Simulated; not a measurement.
Worked sum: energy of the reaction between neutral defects in BP (zinc blende, F-43m)

Consider the energy of the reaction between neutral defects in BP (zinc blende, F-43m). Reaction: cell B + 1/2 H2 (gas) → cell A. A negative value means that the right-hand side lies lower.

A: a supercell of 64 sites of BP (zinc blende, F-43m) with Be on a B site (1 H at 1.37 Å and 4 P at 2.01–2.26 Å); H off the lattice sites (1 Be at 1.37 Å and 1 P at 1.57 Å); the closest two of these centres are 1.4 Å apart; spin state with PBE: run without spin.

B: a supercell of 64 sites of BP (zinc blende, F-43m) with Be on a B site (4 P at 2.04 Å); an odd number of electrons; spin state with PBE: no moments.

Setting: static, neutral cells (PAW) whose structures rest at the PBE level. The program runs with its PAW set soft_1. Other levels take these structures. The lattices are those relaxed with PBE, so at other levels the solids can be strained, which adds to the spread. Larger cells are relaxed from a start prepared with the learned potential CHGNet, on a coarser mesh till forces fall under 0.03 eV/Å, which some starts already meet. A dispersion term (D3(BJ), or D4 for r2SCAN) was computed beside these levels and is taken off wherever the name lacks it. Space groups of crystals are read within 0.01 Å. Cell A has symmetry Cm within 0.02 Å and got no random move, so less symmetric positions, which may lie lower, weren't tried.

Total energies of the cells in eV, at zero smearing width. They compare only within one column; the weights balance every element.

```tsv
cell	atoms	weight	PBE	PBEsol
A: BP:Be_B + H_i	65	+1	-29148.92485	-28546.12205
B: BP:Be_B	64	−1	-29133.92245	-28531.20102
H2 (gas)	2	−1/2	-31.74397	-31.21739
```

PBE: (-29148.92485) − (-29133.92245) − 1/2 × (-31.74397) = 0.870 eV.

PBEsol: (-28546.12205) − (-28531.20102) − 1/2 × (-31.21739) = 0.688 eV.

What follows from the PBE value: Per mole of the reaction as written, 0.870 eV × 96.485 = 83.9 kJ.
